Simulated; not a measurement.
# ZrGeTe (P4/nmm, No. 129, 6 atoms in the cell; start mp-3208): properties by level of theory

| level (code) | equilibrium lattice constant a (Å) | c axis length (Å) | cohesive energy (eV/atom) |
|---|---|---|---|
| LDA | 3.817 | 8.491 | 5.98 |
| PBE | 3.781 | ? | 4.91 |
| PBEsol | 3.844 | 8.553 | 5.46 |
| PBE-D3(BJ) | 3.850 | 8.545 | 5.42 |

The PBE relaxation ended in a different structure from the others: its layers lie far apart, while the other three levels gave a compact cell.

### Question
What belongs in the gaps?

### Answer

- PBE, c axis length (Å): 9.870

Caveats: the relaxation could not lower the start's symmetry, so the cell can be a saddle point above a distorted one (LDA, PBE, PBEsol, PBE-D3(BJ)). The program's density-functional and Hartree–Fock values are scalar-relativistic unless marked +SOC, with PAW data made under PBE.

Free atoms are spin-polarised, in the lowest state found; at levels without +SOC their spin–orbit coupling is left out.

The PBE relaxation began from an expanded cell (23.88 Å³/atom) and stayed close to it, with layers far apart, while the other three levels ended in a compact cell with a much shorter c axis. PBE was not started from the compact cell, so it may have a second minimum there, possibly a lower one. The PBE row therefore describes a different structure from the other rows, and its differences from them are not the functional's effect on one and the same structure.

A start named mp-… is a Materials Project structure, which need not be a measured phase.
